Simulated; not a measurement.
Consider a 20-atom supercell of PbTiO₃ (space group P4mm, No. 99) at its relaxed geometry.

```
CELL_PARAMETERS angstrom
      3.86044    -3.86044    -4.26010
     -3.86044     3.86044    -4.26010
      3.86044     3.86044     4.26010
ATOMIC_POSITIONS crystal
  Ti 0.51707 0.51707 0.50000
  Ti 0.01707 0.01707 0.50000
  Ti 0.01707 0.51707 0.00000
  Ti 0.51707 0.01707 0.00000
  Pb 0.49700 0.49700 0.00000
  Pb 0.99700 0.99700 0.00000
  Pb 0.99700 0.49700 0.50000
  Pb 0.49700 0.99700 0.50000
  O  0.31032 0.31032 0.50000
  O  0.81032 0.81032 0.50000
  O  0.81032 0.31032 0.00000
  O  0.31032 0.81032 0.00000
  O  0.56131 0.31131 0.25000
  O  0.06131 0.81131 0.25000
  O  0.06131 0.31131 0.75000
  O  0.56131 0.81131 0.75000
  O  0.31131 0.56131 0.25000
  O  0.81131 0.06131 0.25000
  O  0.81131 0.56131 0.75000
  O  0.31131 0.06131 0.75000
```

The values are results of PBEsol (PAW; 420 eV plane waves; no SOC), not measurements.

One neutral defect a cell, atoms relaxed at fixed cell.

One change was made to it. Results:

```tsv
quantity	base	after
pressure	0.0 GPa	4.7 GPa
total moment of the cell	–	0.3 μB
gap of the supercell	1.70 eV	zero
largest displacement of a host atom from its site in the perfect cell	–	0.32 Å
```

**Question.** Name the change that was made.
A) Ti on a Pb site (antisite), symmetric start
B) Li interstitial (started 1.94 Å from the nearest host atom)
C) Pb on a Ti site (antisite), symmetric start

**Answer.** B, Li interstitial (started 1.94 Å from the nearest host atom). For comparison, the pressure in the other runs: Pb on a Ti site (antisite), symmetric start gives 7.2 GPa; Ti on a Pb site (antisite), symmetric start gives 0.0 GPa.

The magnetic state is the one reached from the starting moments; the real material's order can differ, and small cells can't hold many antiferromagnetic ones. The cell is small, so the values are those of an ordered compound at a high defect concentration; dilute-limit values will differ. The mesh was chosen for an insulator and is coarse for the gapless case. Defects with a symmetric start kept the site's symmetry and may sit on a saddle; the others started slightly shaken. Spin-orbit coupling, missing from the scalar runs, can matter with Pb. Seeded moments were not kept for Li interstitial (started 1.94 Å from the nearest host atom) and Pb on a Ti site (antisite). No Hubbard U is applied, and correlation can decide whether such a compound is a metal. Spin-polarised in the final run: Li interstitial (started 1.94 Å from the nearest host atom), Pb on a Ti site (antisite) and Ti on a Pb site (antisite); the other runs are not.
